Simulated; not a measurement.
Base system: a 15-atom supercell of BaTiO3 in the cubic perovskite structure (space group Pm-3m, No. 221; a = 4.0192 Å) at its relaxed geometry.

All numbers come from Kohn–Sham DFT with the PBE functional, run with PAW and 420 eV plane waves, no SOC.

One neutral defect a cell, atoms relaxed at fixed cell.

One change was made to it. Results:

| quantity | base | after |
|---|---|---|
| pressure | 0.0 GPa | -1.3 GPa |
| largest displacement of a host atom from its site in the perfect cell | – | 0.18 Å |

Task: Which change produced these results?
A) O on a Ba site (antisite), symmetric start
B) Ti on a O site (antisite), symmetric start
C) Ti interstitial (started 1.74 Å from the nearest host atom)
D) Ti vacancy, symmetric start
E) Ba vacancy

Result: E, Ba vacancy. For comparison, the pressure in the other runs: Ti on a O site (antisite), symmetric start gives 12.1 GPa; Ti interstitial (started 1.74 Å from the nearest host atom) gives 13.9 GPa; Ti vacancy, symmetric start gives 7.7 GPa; O on a Ba site (antisite), symmetric start gives -3.8 GPa.

The magnetic state is the one reached from the starting moments; the real material's order can differ, and small cells can't hold many antiferromagnetic ones. In so small a cell the defect repeats every few ångströms: this is an ordered compound, not a dilute defect. The mesh was chosen for an insulator and is coarse for the gapless case. Defects with a symmetric start kept the site's symmetry and may sit on a saddle; the others started slightly shaken. No Hubbard U is applied, and correlation can decide whether such a compound is a metal. Spin-polarised in the final run: Ba vacancy, Ti on a O site (antisite), Ti interstitial (started 1.74 Å from the nearest host atom), Ti vacancy and O on a Ba site (antisite); the other runs are not. Many cubic perovskites are stable only at high temperature; the base was held cubic, without tilts or polar distortions. A shaken start lets these set in, so the displacement and pressure for the Ba vacancy include the host's own instability as well as the defect's effect. This is not the structure that BaTiO3 has at room temperature and ambient pressure.
